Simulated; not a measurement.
# Element substitutions in LiOsO3

The reference is LiOsO$_{3}$ (space group R3c, No. 161; a = 5.030 Å, c = 13.219 Å (hexagonal axes); a cell from a computed database, its experimental status unchecked).

Each row replaces one element on all its sites; cell and atoms are relaxed.

Computed with PBEsol, no spin-orbit coupling.

| variant | space group | shortest interatomic distance |
|---|---|---|
| base | R3c (No. 161) | 1.926 Å |
| Li → B | R-3c (No. 167) | ___ |
| Os → Pb | R3c (No. 161) | ___ |
| Li → Ba | ___ | ___ |

**Question.** What belongs in the blanks?

**Answer.** 
- Li → B, shortest interatomic distance: 1.384 Å
- Os → Pb, shortest interatomic distance: 1.946 Å
- Li → Ba, space group: Pm-3m (No. 221)
- Li → Ba, shortest interatomic distance: 1.993 Å

Other magnetic orders, which the real material may have, were not ruled out. Whether these cells are dynamically stable was not tested. As relaxed here, OsBO3 and LiPbO3 are hypothetical phases, not in the database extracts checked. For BaOsO3 in this form, whether it has been made was not checked. Seeded moments were not kept for the base. No Hubbard U is applied, and correlation can decide whether such a compound is a metal. Spin-polarised in the final run: LiPbO3; the other runs are not.
